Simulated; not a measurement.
zinc blende ZnSe, (001) cell, strained to MgSe (held in plane at the PBE lattice of zinc blende MgSe, not of its rock-salt phase): strain +4.58 and +4.58 % in plane, -5.38 % along the normal after relaxing.

```xyz
4
Lattice="4.2393 0.0000 0.0000 0.0000 4.2393 0.0000 0.0000 0.0000 5.4244" Properties=species:S:1:pos:R:3 pbc="T T T"
Zn     0.0000     0.0000     0.0000
Se     2.1196     0.0000     1.3561
Zn     2.1196     2.1196     2.7122
Se     0.0000     2.1196     4.0683
```

Levels used, each named beside its values: PBE (plane waves to 420 eV, PAW); r2SCAN (plane waves to 500 eV, PAW); HSE06 (plane waves to 420 eV, PAW). Geometries and values that name no level are of the first. Scalar-relativistic, without spin–orbit coupling; PBE gaps are too small against experiment. Its k-point mesh 7×7×6, Fermi–Dirac width 0.01 eV. HSE06 ran on meshes of its own (5×5×4); its edges and gaps are taken over the mesh and over extra points off it, mostly where PBE has its edges.

All levels ran on one geometry.

| level | mesh | gap (eV) | valence edge over the mean potential (eV) | conduction edge (eV) |
|---|---|---|---|---|
| PBE | 7×7×6 | 0.80 | 1.27 | 2.07 |
| r2SCAN | 7×7×6 | 1.35 | 0.97 | 2.31 |
| HSE06 | 5×5×4 | … | … | … |

Question: Some entries are withheld; supply them.

Answer: 
- HSE06, gap (eV): 1.87
- HSE06, valence edge over the mean potential (eV): 0.66
- HSE06, conduction edge (eV): 2.53
